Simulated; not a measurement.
Consider AgCl in the rock salt structure (space group Fm-3m, No. 225).

```xyz
2
Lattice="0.0000 2.8057 2.8057 2.8057 0.0000 2.8057 2.8057 2.8057 0.0000" Properties=species:S:1:pos:R:3 pbc="T T T"
Ag     0.0000     0.0000     0.0000
Cl     2.8057     2.8057     2.8057
```

Cartesian axes are those of the cell as printed.

Calculations: PBE, spin-orbit coupling left out.

For the base:

```
Property   Result
--------  -------
Band gap  0.92 eV
```

Modification: compressive biaxial strain of 2.08 % in the plane normal to [111], as in epitaxy on a mismatched substrate; the out-of-plane cell vector and the atoms relax.

**Question.** How does this affect the band gap?

**Answer.** The band gap decreases by 0.055 eV to 0.87 eV.

**Question.** Estimate the effect on the energy relative to the base.

**Answer.** The energy goes up by 1.9 meV/atom.

Stability against distortions was not tested.
